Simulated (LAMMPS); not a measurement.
Symmetric tilt boundaries about [001] in C (diamond structure) at 0 K, each the lowest of many starting structures.

Level of theory: classical force field (static), pair style tersoff, file SiC_Erhart-Albe.tersoff (LAMMPS).

| rotation (°) | energy | Σ | excess volume | plane |
|---|---|---|---|---|
| 22.6 | 4.12 J/m² | 13 | 0.68 Å | (510) |
| 31.9 | 4.83 J/m² | 53 | 0.61 Å | (720) |
| 36.9 | 3.46 J/m² | 5 | 0.43 Å | (310) |
| 53.1 | 4.30 J/m² | 5 | 0.91 Å | (210) |
| 61.9 | 4.67 J/m² | 17 | 0.30 Å | (530) |
| 73.7 | 4.56 J/m² | 25 | 0.59 Å | (430) |

Caution (rows 22.6; 31.9; 36.9; 61.9; 73.7): the lowest energy was reached by under three starts, so a lower structure may have been missed.
